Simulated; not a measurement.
# HgTe: isotropic strain +5.31 %

The parent structure is HgTe in the zinc blende structure (space group F-43m, No. 216; a = 6.6507 Å).

Modification: an isotropic linear strain of +5.31 %; the atoms relax in the strained cell.

Level of theory: PBE (PAW, without spin-orbit coupling). k-mesh 12×12×12 (Γ-centred); smearing 0.05 eV (Fermi–Dirac).

| quantity | base | changed | shift |
|---|---|---|---|
| volume per atom | 36.77 Å³ | 42.94 Å³ | +6.17 Å³ |
| space group | F-43m (No. 216) | F-43m (No. 216) | – |
| shortest interatomic distance | 2.880 Å | 3.033 Å | +0.153 Å |
| energy relative to the base (free energy F) | 0 meV/atom | +80 meV/atom | +80 meV/atom |
| pressure | 0.0 GPa | -3.5 GPa | -3.5 GPa |
| band gap | zero | zero | – |

Final structure:

```xyz
2
Lattice="0.0000 3.5019 3.5019 3.5019 0.0000 3.5019 3.5019 3.5019 0.0000" Properties=species:S:1:pos:R:3 pbc="T T T"
Te     5.2529     5.2529     5.2529
Hg     0.0000     0.0000     0.0000
```

Cost of the whole job for the changed cell (relaxation, final SCF and bands): very roughly 30 core-seconds.

Spin-orbit coupling, missing from the scalar runs, can matter with Hg and Te. Stability against distortions was not tested. All final runs are without spin polarisation. The zero gap of the unstrained crystal is a property of the material: zinc blende HgTe is a semimetal with inverted bands, whose highest filled and lowest empty levels touch at Γ.
